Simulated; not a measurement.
# A self-consistent single point of a (001) slab of GaN (cut from a parent of space group no. 186; 8 atoms in the cell) with the unnamed code

Method: PBE, PAW files (plane waves; the unnamed code).

The input file:

Unnamed-code input:
```yaml
# GaN
crystal:
  lattice:
    - [3.24568200, 0.00000000, 0.00000000]
    - [-1.62284000, 2.81084200, 0.00000000]
    - [0.00000000, 0.00000000, 22.51790000]
  atoms:
    - { symbol: Ga, position: [0.00000000, 0.00000000, 0.65969300] }
    - { symbol: Ga, position: [0.00000000, 0.00000000, 0.42708200] }
    - { symbol: Ga, position: [0.66666700, 0.33333300, 0.54347000] }
    - { symbol: Ga, position: [0.33333300, 0.66666700, 0.31086400] }
    - { symbol: N, position: [0.00000000, 0.00000000, 0.57230500] }
    - { symbol: N, position: [0.00000000, 0.00000000, 0.33969900] }
    - { symbol: N, position: [0.66666700, 0.33333300, 0.45652600] }
    - { symbol: N, position: [0.33333300, 0.66666700, 0.68913600] }
kpoints:
  mp_grid:
    grid: [8, 8, 1]
hamiltonian:
  xc: pbe
  pseudopotentials:
    paw: { folder: ./paw }
    kind: paw
scf:
  occupations:
    method: cold
    width: 0.0037 Ry
output:
  forces: true
  eigenvalues: true
  stress: true
```

Output, abridged:

```
WARN the atoms were moved onto the symmetric positions of the space group found under crystal.symmetry.tolerance 1.0e-5 (fractional …
WARN basis.ecutwfc = 420 eV, the default
WARN dft: RAYON_NUM_THREADS=1 ignored (pool sized by the plan → 1); use --threads N
Pseudopotentials: kind: paw
Pseudopotential: Ga, paw, valence charge 13
Pseudopotential: N, paw, valence charge 5
Crystal: 8 atoms, lattice volume = 205.433 Å³
Basis set: ecut = 420 eV, 4119 PW (Γ), exchange–correlation on 48×48×320 points (8 copies of the dense FFT grid, shifted against one another)
Bands: 44, of which v1, the nominal top of the filled ones, is band 36 counted from 1 (35 counted from 0)
Symmetry: 6 space group operations
Space group: P3m1 (ITA 156), of the structure as read, at distance tolerance 5.9e-5 Å
k-points: 10 of 64 (time reversal used)
Initial density: superposition of atomic densities (neutral atoms: chi_scale 0, normalization atom)
Initial wavefunctions: pseudopotential atomic-orbital guess
Eigensolver: davidson
Functional: x = pbe(κ = 0.804, μ = 0.2195149727645171), c = pbe(β = 0.06672455060314922)
SCF iter   1: F=—  HF=-16677.832423 eV  |F-HF|=—  |Δ(HF+E_count)|=         —  Δρ=1.11e-1  dr2=5.51e1  ethr=3.10e-3  ⟨swp⟩=7.2  Hψ=1917  notcnv=0
all-band conjugate gradients solve this SCF's bands
preconditioner: auto → Resta (q_TF=auto, 2.291 Å⁻¹)
SCF iter   2: F=—  HF=-16689.626493 eV  |F-HF|=—  |Δ(HF+E_count)|=    1.18e1  S|Δr|=    0.00e0  Δρ=1.38e-1  dr2=7.47e2  ethr=3.10e-3  ⟨swp⟩=8.0  Hψ=1444  notcnv=0  defer=20  recentre
preconditioner: auto → LDOS
SCF iter   3: F=—  HF=-16672.616058 eV  |F-HF|=—  |Δ(HF+E_count)|=    1.70e1  S|Δr|=    0.00e0  Δρ=7.29e-2  dr2=3.52e1  ethr=3.10e-3  ⟨swp⟩=4.3  Hψ=1148  notcnv=0  defer=30
SCF iter   4: F=—  HF=-16668.681361 eV  |F-HF|=—  |Δ(HF+E_count)|=    3.93e0  S|Δr|=    0.00e0  Δρ=3.35e-2  dr2=1.14e1  ethr=3.10e-3  ⟨swp⟩=3.6  Hψ=1036  notcnv=0  defer=28
SCF iter   5: F=—  HF=-16668.607396 eV  |F-HF|=—  |Δ(HF+E_count)|=   7.40e-2  S|Δr|=    0.00e0  Δρ=5.06e-2  dr2=5.75e1  ethr=3.10e-3  ⟨swp⟩=2.7  Hψ=667  notcnv=0  defer=29  recentre
SCF iter   6: F=—  HF=-16668.937064 eV  |F-HF|=—  |Δ(HF+E_count)|=   3.30e-1  S|Δr|=    0.00e0  Δρ=4.68e-2  dr2=5.86e1  ethr=3.10e-3  ⟨swp⟩=3.8  Hψ=745  notcnv=0  defer=18
SCF iter   7: F=—  HF=-16669.025214 eV  |F-HF|=—  |Δ(HF+E_count)|=   8.81e-2  S|Δr|=    0.00e0  Δρ=3.52e-2  dr2=1.49e1  ethr=3.10e-3  ⟨swp⟩=3.4  Hψ=938  notcnv=0  defer=15
SCF iter   8: F=—  HF=-16668.590762 eV  |F-HF|=—  |Δ(HF+E_count)|=   4.34e-1  S|Δr|=    0.00e0  Δρ=2.64e-2  dr2=1.41e1  ethr=3.10e-3  ⟨swp⟩=3.0  Hψ=564  notcnv=0  defer=21
SCF iter   9: F=—  HF=-16668.364855 eV  |F-HF|=—  |Δ(HF+E_count)|=   2.26e-1  S|Δr|=    0.00e0  Δρ=1.89e-2  dr2=7.25e0  ethr=3.10e-3  ⟨swp⟩=2.2  Hψ=534  notcnv=0  defer=29
SCF iter  10: F=—  HF=-16668.218551 eV  |F-HF|=—  |Δ(HF+E_count)|=   1.46e-1  S|Δr|=    0.00e0  Δρ=8.98e-3  dr2=1.09e0  ethr=3.10e-3  ⟨swp⟩=2.1  Hψ=462  notcnv=0  defer=27
SCF iter  11: F=—  HF=-16668.211135 eV  |F-HF|=—  |Δ(HF+E_count)|=   7.42e-3  S|Δr|=    0.00e0  Δρ=2.56e-3  dr2=2.53e-2  ethr=1.52e-3  ⟨swp⟩=1.6  Hψ=501  notcnv=0  defer=24
   [... 6 lines left out ...]
SCF iter  18: F=—  HF=-16668.209861 eV  |F-HF|=—  |Δ(HF+E_count)|=   4.11e-5  S|Δr|=    0.00e0  Δρ=1.23e-4  dr2=1.24e-4  ethr=1.66e-6  ⟨swp⟩=1.4  Hψ=437  notcnv=0  defer=24
SCF iter  19: F=—  HF=-16668.209847 eV  |F-HF|=—  |Δ(HF+E_count)|=   1.36e-5  S|Δr|=    0.00e0  Δρ=4.42e-5  dr2=1.67e-5  ethr=1.72e-7  ⟨swp⟩=2.2  Hψ=632  notcnv=0  defer=24
SCF iter  20: F=—  HF=-16668.209805 eV  |F-HF|=—  |Δ(HF+E_count)|=   4.25e-5  S|Δr|=    0.00e0  Δρ=2.14e-5  dr2=2.00e-6  ethr=2.32e-8  ⟨swp⟩=2.4  Hψ=653  notcnv=0  defer=24
SCF iter  21: F=—  HF=-16668.209805 eV  |F-HF|=—  |Δ(HF+E_count)|=   3.52e-7  S|Δr|=    0.00e0  Δρ=1.39e-5  dr2=4.79e-7  ethr=2.78e-9  ⟨swp⟩=2.0  Hψ=748  notcnv=0  defer=24
SCF iter  22: F=—  HF=-16668.209805 eV  |F-HF|=—  |Δ(HF+E_count)|=   1.64e-7  S|Δr|=    0.00e0  Δρ=7.86e-6  dr2=1.30e-7  ethr=6.66e-10  ⟨swp⟩=2.0  Hψ=746  notcnv=0  defer=24
SCF iter  23: F=-16668.209805 eV  HF=-16668.209805 eV  |F-HF|=2.94e-7  |Δ(HF+E_count)|=   2.00e-7  S|Δr|=    0.00e0  Δρ=4.80e-6  dr2=4.95e-8  ethr=1.39e-10  ⟨swp⟩=16.8  Hψ=2457  notcnv=0
SCF 1 converged in 23 iterations: F = -16668.209805 eV  dr2 = 4.95e-8
SCF converged after 23 iterations
Stability not checked (fill_not_monotonic)
Free energy (F): -16668.209805 eV
Harris-Foulkes:  -16668.209805 eV  (|F-HF|=2.94e-7)
Internal energy: -16668.208485 eV  (E = F + TS)
E sigma→0 (E₀):  -16668.209365 eV
Entropy (-TS):   -0.001320 eV (-0.165 meV/atom)
Fermi energy:    1.600128 eV
--- Per-component energies (eV) ---
  E_band       = -657.675737
  E_kinetic    = 950.611018
  E_local      = -62876.605329  (includes V_loc(G=0)·N_el)
  E_nonlocal   = -221.004067
  E_hartree    = 31870.366912
  E_xc         = -484.667159
  E_vxc        = -517.266655  (∫ρ·V_xc dr)
  E_paw        = -8492.132653  (= ΣΔE_a)
  E_vpaw       = -1734.144570  (= ΣTr[D̂ρ^β])
  E_aug_tail   = 0.002977  (compensation charges beyond the density's cutoff)
  E_ewald      = 22585.219816
  E_smearing   = -0.001320  (= −TS)
  E_closure    = -0.000000  (closes the sum)
  Σ components = -16668.209805   (vs F -16668.209805, Δ=0.00e0)
--- Forces (eV/Å), atoms counted from 1 ---
  atom   1  Ga     0.00000000     0.00000000     2.04166927
  atom   2  Ga     0.00000000     0.00000000     1.24362512
  atom   3  Ga     0.00000000     0.00000000     0.95225603
  atom   4  Ga    -0.00000000     0.00000000     0.18292437
  atom   5  N      0.00000000    -0.00000000    -1.07417739
  atom   6  N     -0.00000000     0.00000000    -0.84206214
  atom   7  N     -0.00000000    -0.00000000    -1.09855798
  atom   8  N     -0.00000000    -0.00000000    -1.40568004
  max |Σ_I F_I| component: 2.76e-6 eV/Å
--- Stress (GPa, compression-positive) ---
       -2.668537       0.000000       0.000000
        0.000000      -2.668537       0.000000
        0.000000       0.000000       1.385277
  P = ⅓ Tr σ = -1.3173 GPa (-13.173 kbar)
  The stress holds the Pulay correction. Without it, at fixed plane waves, as pw.x and ABINIT print it: P = -1.4440 GPa
--- Band table (eV; the first three rows and the last of 10) ---
  k-point 0: bands = ["-15.6142", "-14.7541", "-14.0430", "-14.0430", "-13.9597", "-13.8924", "-13.8924", "-13.8793", "-13.1911", "-13.1911", "-13.0010", "-13.0010", "-12.7818", "-12.5337", "-12.3930", "-12.3930", "-12.1907", "-12.1907", "-11.8593", [...]
  k-point 1: bands = ["-15.5328", "-14.6751", "-14.0542", "-14.0283", "-13.9051", "-13.8900", "-13.8849", "-13.7875", "-13.1699", "-13.1641", "-13.0227", "-12.9999", "-12.7065", "-12.4798", "-12.3706", "-12.3517", "-12.2117", "-12.1904", "-11.7736", [...]
  k-point 2: bands = ["-15.3765", "-14.5168", "-14.0450", "-14.0048", "-13.9219", "-13.8535", "-13.7452", "-13.5769", "-13.1263", "-13.0808", "-12.9886", "-12.9860", "-12.5519", "-12.3986", "-12.3228", "-12.2675", "-12.1820", "-12.1259", "-11.6016", [...]
  k-point 9: bands = ["-15.2276", "-14.3610", "-14.0285", "-13.9816", "-13.9196", "-13.8251", "-13.5881", "-13.2930", "-13.1378", "-13.0546", "-12.9856", "-12.4732", "-12.3457", "-12.3169", "-12.2576", "-12.1838", "-11.9092", "-11.5499", "-11.3799", [...]
```

The run converged in 23 iterations.

The starting cell was generated: these elements placed on a structure prototype, without a prior relaxation; it need not be a known phase or ordering of this composition. The slab is cut from that crystal, and its faces are unrelaxed. Its lattice was rescaled in the plane by a random factor within 2.5 % of one. Spin polarisation is off, though cut faces can carry moments; the slab shows no gap. The two faces of this cut differ, and no dipole correction was used. Forces in this geometry exceed 1 eV/Å.
